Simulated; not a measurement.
GaN: thickness series

The parent structure is GaN in the zinc blende structure (space group F-43m, No. 216; a = 4.549 Å). Axes: x, y, z lie along the cube axes.

Free-standing slabs (2 atom(s) a layer) normal to [110] with 15 Å of vacuum; in-plane cell held at bulk.

The values are results of DFT with PBE, PAW potentials and a 420 eV plane-wave cutoff, spin-orbit coupling left out, earlier PAW set, not measurements.

Notes on the quantities. excess energy per area of both faces: slab less bulk energy over the cell's area: twice a surface energy.

```csv
change,excess energy per area of both faces,gap character,shortest interatomic distance,band gap
base,–,–,1.970 Å,1.54 eV
1 layer,–,"indirect, U → Γ",1.723 Å,1.55 eV
2 layers,2.59 J/m²,"indirect, k = (0.100, 0.429, 0) in the run's primitive reciprocal basis → Γ",(withheld),2.18 eV
3 layers,3.54 J/m²,"indirect, U → Γ",1.863 Å,1.21 eV
4 layers,3.35 J/m²,"indirect, Γ–Z (60 % along) → Γ",1.864 Å,1.52 eV
5 layers,3.41 J/m²,"indirect, Γ–Z (40 % along) → Γ",1.862 Å,(withheld)
6 layers,3.40 J/m²,"indirect, Γ–Z (40 % along) → Γ",1.862 Å,1.46 eV
7 layers,3.40 J/m²,"indirect, k = (0, 0.143, 0) in the run's primitive reciprocal basis → Γ",1.862 Å,1.42 eV
```

Task: Fill in the withheld entries from the trend.

Result: 
- 2 layers, shortest interatomic distance: 1.850 Å
- 5 layers, band gap: 1.41 eV

Slab and bulk use different k-meshes, which limits the precision of the excess energy. Stability against distortions was not tested. This is not the structure that GaN has at room temperature and ambient pressure. k-point labels follow each cell's own Brillouin zone.
